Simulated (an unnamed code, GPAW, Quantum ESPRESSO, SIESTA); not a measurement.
One structure in several programs: Ta2N (P-3m1, 3 atoms in the cell)

Self-consistent single point.

```xyz
3
Lattice="3.0855 0.0000 0.0000 -1.5427 2.6721 0.0000 0.0000 0.0000 4.8270" Properties=species:S:1:pos:R:3 pbc="T T T"
Ta     1.5427     0.8907     3.5975
Ta     0.0000     1.7814     1.2295
N      0.0000     0.0000     0.0000
```

Shared settings, as the unnamed code writes them: kpoints.mp_grid.grid = 14 14 8; scf.occupations.method = fermi_dirac; scf.occupations.width = 0.136 eV. Potentials and cutoffs stand in the table.

```tsv
code	model	pressure (GPa)	largest force (eV/Å)	cutoff
unnamed code	PBE+U, PAW files	9.12	0.326	default
SIESTA	GGA PBE+U, numerical atomic orbitals TZP, PseudoDojo PBE standard norm-conserving potentials (rewritten from UPF to PSML)	10.43	0.801	grid 300 Ry
GPAW	PBE+U, GPAW PAW datasets PBE (gpaw-data 1.0.1)	–	0.657	900 eV
Quantum ESPRESSO	PBE+U, SSSP 1.1.2 efficiency (PBE) pseudopotentials	8.87	0.320	45 Ry
```

Hubbard term: [{species: Ta, l: d, u_eff: 4.0}] eV.

A dash marks a value that a program does not give, or that is left out as unsure.

On the unnamed code's run: spin-orbit coupling is off. Spin polarisation is off; with an odd number of electrons in the cell that forces a metal, and a magnetic state may lie lower. The U value is a test value, and with U on an open shell several self-consistent states can exist.

The spread over the programs that give each value: pressure within 1.56 GPa; largest force within 0.481 eV/Å.

SIESTA uses small atom-centred bases, whose incompleteness enters pressures, forces and empty levels differently from a plane-wave cutoff. The unnamed code's pressure is given at a fixed set of plane waves, as the other plane-wave codes print theirs; with its correction for the finite basis it is 9.30 GPa. The pressure of GPAW is left out: its cutoff lies under the one at which its stress was checked. The same U acts on different projectors in each program, which moves gaps, moments and pressures. In the pressure, SIESTA (by 1.44) lies more than 1 GPa from the median of the plane-wave programs. In the force vectors, SIESTA (by 0.475) and GPAW (by 0.332) lie more than 0.08 eV/Å from the median of the plane-wave programs.

The starting cell comes from a database of computed structures (which also holds hypothetical and non-ambient phases and stackings), without a prior relaxation at this level. Its lattice was rescaled by a random factor within 2.5 % of one.

Keys are those of the unnamed code.
